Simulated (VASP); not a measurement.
## SnS2: energy against strain

SnS2 (1T layered, P-3m1, 23.188 Å³/atom and stress up to 0.17 GPa in the relaxed cell, c along z) under an equal strain ε along x and y, with z held. PBEsol in VASP (plane waves, PAW), 480 eV, 10×10×6 Γ-centred mesh, Gaussian smearing 0.05 eV; ions are relaxed, or left where forces stay under 0.02 eV/Å, within the symmetry of each cell.

Here s stands for strain and y for E less E0.

```csv
strain (%),E less E0 (meV/atom)
-3.00,?
-1.50,4.86
-1.00,2.04
0.00,0.00
0.50,0.65
1.00,2.38
1.50,5.14
```

Taking a parabola for y over the 6 complete rows: Least squares gives y = 0.008 + 0.1191·s + 2.2162·s². Residuals (row less fit): 0.044, -0.065, -0.008, 0.028, 0.037, -0.033; standard error 0.056 (degrees of freedom: 3). Twice the quadratic coefficient over the volume, 2 × 2.2162 meV × 10⁴ × 0.1602 / 23.188 Å³, is the elastic constants 2(C11 + C12) = 306 ± 4 GPa (± standard error of the fit, which holds the terms cut off).

Q: Estimate the missing y (s = -3.00); what did the run itself give?

A: y = 0.008 + 0.1191 × (-3.0) + 2.2162 × (-3.0)² = 19.596 meV/atom. The calculation gives 20.93 meV/atom, 1.334 meV/atom above the prediction (6.4 % of the range of y in the table). The row lies outside the fitted rows, so this is an extrapolation. From the scatter of the fitted rows alone, a prediction at this place has a standard error of 0.221 meV/atom, so the miss is 6.0 times that.

A polynomial of degree 3 through the 11 other runs of the series gives 20.91 there, so most of the miss is curvature that the fit leaves out. For SnS2: without a dispersion term in the relaxation, distances and binding between the weakly bound layers, chains or molecules are unreliable, and so is what depends on them. Rows are the converged runs of the series near zero and its far end, less any whose ions stayed unrelaxed beside relaxed ones; series whose fitted rows scatter by over a few per cent of the range, as at a crossing or softening among them, aren't shown in this form. Most that stay on the fit to the last digits aren't either.
